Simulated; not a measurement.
Structures of equal composition on the (111)A surface of zinc-blende GaSb (Ga plane on top): 2x2 Al adatom at H3; 2x2 Al adatom at T4. The slabs share one bottom face, and each structure is named by its start. These are constructed structures in small cells; real faces may alloy, dewet or reconstruct in larger ones, and not all known structures of the face are among them. Slabs of about 15 Å with all that they carry, Fermi-Dirac smearing of 0.025 eV. Bottom of the slabs: H caps. Relaxed from the named starts with such symmetry as they have, on meshes of like density; energies extrapolated to zero smearing; no spin-orbit coupling, no U. Spin-polarised runs, if any, are marked in brackets, and their order is one that fits the cell; the others ran without spin.

Host crystal: zinc-blende GaSb, a semiconductor in reality, whose gap PBE wrongly closes (scalar-relativistic, without spin-orbit coupling), so that the slabs' missing gaps are no guide to the real faces.

Method: PBE (plane waves to 420 eV, PAW).

Question: Rank these by energy per 1x1 cell (lowest first), as PBE gives it.

Answer: 2x2 Al adatom at T4 (0.000 eV, no gap over 0.04 eV on the mesh), 2x2 Al adatom at H3 (0.014 eV, no gap over 0.04 eV on the mesh)
